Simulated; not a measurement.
# K2P3 under a change: K vacancy, symmetric start

Consider a 20-atom supercell of K$_{2}$P$_{3}$ (space group Fmmm, No. 69; a = 8.523 Å, b = 9.260 Å, c = 14.153 Å; a cell from a computed database, its experimental status unchecked) at its relaxed geometry.

Now apply this change: one K atom is removed, atoms relaxed at fixed cell.

Level of theory: PBEsol (PAW, no spin-orbit coupling). Settings: 3×3×3 k-points, 0.01 eV Fermi–Dirac smearing.

The pressure remains 0.0 GPa and the gap of the supercell becomes zero (base: 0.57 eV). The total moment of the cell is 0.0 μB and the energy gained by relaxation is 0.08 eV. The mean distance from the defect site to its nearest host atoms increases by 0.04 Å to 3.43 Å.

Final structure:

```
K7P12
1.0
    0.00000     4.62987     7.07668
    8.52317     0.00000     0.00000
    0.00000     4.62987    -7.07668
K P
7 12
Direct
  0.00000   0.25000   0.50000
  0.50000   0.25000   0.00000
  0.00000   0.75000   0.50000
  0.76161   0.50397   0.78421
  0.28421   0.99603   0.26161
  0.23839   0.50397   0.21579
  0.71579   0.99603   0.73839
  0.92854   0.78686   0.07885
  0.41828   0.27797   0.56880
  0.06880   0.22203   0.91828
  0.57885   0.71314   0.42854
  0.93120   0.22203   0.08172
  0.42115   0.71314   0.57146
  0.07146   0.78686   0.92115
  0.58172   0.27797   0.43120
  0.33684   0.49591   0.64528
  0.85472   0.00409   0.16316
  0.66316   0.49591   0.35472
  0.14528   0.00409   0.83684
```

The magnetic state is the one reached from the starting moments; the real material's order can differ, and small cells can't hold many antiferromagnetic ones. In so small a cell the defect repeats every few ångströms: this is an ordered compound, not a dilute defect. The mesh was chosen for an insulator and is coarse for the gapless case. The defect started on the symmetric site and kept its symmetry, so it may sit on a saddle. Seeded moments were not kept for K vacancy. The defect cell is spin-polarised and ends with 0.0 μB.
